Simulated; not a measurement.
Consider KZnF₃ in the cubic perovskite structure (space group Pm-3m, No. 221).

```yaml
crystal:
  lattice:
    - [4.12746, 0.00000, 0.00000]
    - [0.00000, 4.12746, 0.00000]
    - [0.00000, 0.00000, 4.12746]
  atoms:
    - { symbol: K, position: [0.00000, 0.00000, 0.00000] }
    - { symbol: Zn, position: [0.50000, 0.50000, 0.50000] }
    - { symbol: F, position: [0.50000, 0.00000, 0.50000] }
    - { symbol: F, position: [0.00000, 0.50000, 0.50000] }
    - { symbol: F, position: [0.50000, 0.50000, 0.00000] }
```

Cartesian axes are those of the cell as printed.

The values are results of Kohn–Sham DFT with the PBE functional, run with PAW and 420 eV plane waves, without spin-orbit coupling, not measurements.

Base values:

The band gap comes out as 3.71 eV.

It is then changed as follows: tensile biaxial strain of 1.20 % in the plane normal to [001], as in epitaxy on a mismatched substrate; the out-of-plane cell vector and the atoms relax.

Task: What does the calculation give for the hole mass and band gap after the change?

Result: The hole mass amounts to 0.58 mₑ out of plane, 1.8 mₑ in plane (at R); the band gap decreases by 0.085 eV, from 3.71 eV to 3.63 eV.

Effective masses come from finite differences of ±0.01 Å⁻¹. Whether these cells are dynamically stable was not tested. Many cubic perovskites are stable only at high temperature; tilts and polar distortions were not tested.
